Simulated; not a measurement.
A self-consistent single point of CsYbBr₃ (P1, 5 atoms in the cell) with the unnamed code.

Method: LDA (PW92), PAW files made with PBE (plane waves; the unnamed code).

```yaml
crystal:
  lattice:
    - [5.73731, 0.00000, 0.00000]
    - [0.00000, 5.73731, 0.00000]
    - [0.00000, 0.00000, 5.73731]
  atoms:
    - { symbol: Cs, position: [0.00040, 0.00139, 0.99988] }
    - { symbol: Yb, position: [0.50055, 0.49963, 0.49546] }
    - { symbol: Br, position: [0.99992, 0.50010, 0.50314] }
    - { symbol: Br, position: [0.50120, 0.00080, 0.50260] }
    - { symbol: Br, position: [0.49792, 0.49808, 0.99891] }
```

Reference input (self-consistent single point, DFT, PBEsol, plane waves, PAW files made with PBE): kpoints.mp_grid.grid = 3 3 3; hamiltonian.xc = pbesol; hamiltonian.pseudopotentials = {kind: paw} (an earlier, softer set of the program's PAW files); scf.occupations.method = fermi_dirac; scf.occupations.width = 0.02 eV. This run's input differs from it in these lines:

Unnamed-code input:
```diff
@@ -14,3 +14,3 @@
 hamiltonian:
-  xc: pbesol
+  xc: lda
   pseudopotentials: { paw: { folder: ./paw }, kind: paw }
```

Output, abridged:

```
SCF iter   1: F=—  HF=-27158.244975 eV  |F-HF|=—  |Δ(HF+E_count)|=         —  Δρ=4.16e-2  dr2=3.58e0  ethr=3.10e-3  ⟨swp⟩=11.7  Hψ=2476  notcnv=0
all-band conjugate gradients solve this SCF's bands
preconditioner: auto → Resta (q_TF=auto, 2.214 Å⁻¹)
SCF iter   2: F=—  HF=-27158.215112 eV  |F-HF|=—  |Δ(HF+E_count)|=   2.99e-2  Δρ=1.39e-1  dr2=3.31e1  ethr=3.10e-3  ⟨swp⟩=7.3  Hψ=4133  notcnv=0  recentre
   [... lines left out ...]
SCF iter   9: F=—  HF=-27156.779482 eV  |F-HF|=—  |Δ(HF+E_count)|=   9.44e-4  Δρ=8.57e-4  dr2=1.30e-3  ethr=8.90e-6  ⟨swp⟩=2.6  Hψ=850  notcnv=0  defer=64
SCF iter  10: F=—  HF=-27156.779190 eV  |F-HF|=—  |Δ(HF+E_count)|=   2.92e-4  Δρ=4.43e-5  dr2=5.89e-6  ethr=2.41e-6  ⟨swp⟩=2.5  Hψ=858  notcnv=0  defer=64
SCF iter  11: F=—  HF=-27156.779191 eV  |F-HF|=—  |Δ(HF+E_count)|=   1.13e-6  Δρ=1.85e-5  dr2=4.81e-7  ethr=1.09e-8  ⟨swp⟩=2.4  Hψ=961  notcnv=0  defer=64
SCF iter  12: F=-27156.779191 eV  HF=-27156.779191 eV  |F-HF|=3.83e-8  |Δ(HF+E_count)|=   1.16e-7  Δρ=8.24e-6  dr2=9.13e-8  ethr=1.85e-10  ⟨swp⟩=15.4  Hψ=4094  notcnv=0
SCF 1 converged in 12 iterations: F = -27156.779191 eV  dr2 = 9.13e-8
Free energy (F): -27156.779191 eV
Internal energy: -27156.779148 eV  (E = F + TS)
E sigma→0 (E₀):  -27156.779170 eV
Entropy (-TS):   -0.000043 eV (-0.009 meV/atom)
Fermi energy:    6.381729 eV
--- Forces (eV/Å), atoms counted from 1 ---
  atom   1  Cs     0.00088562     0.00124390    -0.00811184
  atom   2  Yb    -0.00961089     0.02038959     0.05426220
  atom   3  Br     0.00799311     0.00273705    -0.00990101
  atom   4  Br    -0.00198227    -0.02995530    -0.00910867
  atom   5  Br     0.00271855     0.00563050    -0.02710866
--- Stress (GPa, compression-positive) ---
       -2.459411       0.000186       0.000749
        0.000186      -2.458004      -0.000179
        0.000749      -0.000179      -2.447417
  P = ⅓ Tr σ = -2.4549 GPa (-24.549 kbar)
  The stress holds the Pulay correction. Without it, at fixed plane waves, as pw.x and ABINIT print it: P = -2.4857 GPa
```

The run converged in 12 iterations. Against the reference run the pressure goes from -1.07 to -2.45 GPa, the largest force goes from 0.063 to 0.059 eV/Å and the gap on the mesh goes from 0.403 to 0.308 eV.

The starting cell comes from a database of computed structures (which also holds hypothetical and non-ambient phases and stackings), without a prior relaxation at this level. Its atoms were displaced at random from the sites of space group no. 221. Spin-orbit coupling is off. The f electrons are in the valence without U or exact exchange, which can misplace them near the Fermi level. Spin-orbit terms, which matter for f shells, are left out. The unnamed code's pressure includes its estimate of the finite-basis (Pulay) stress.
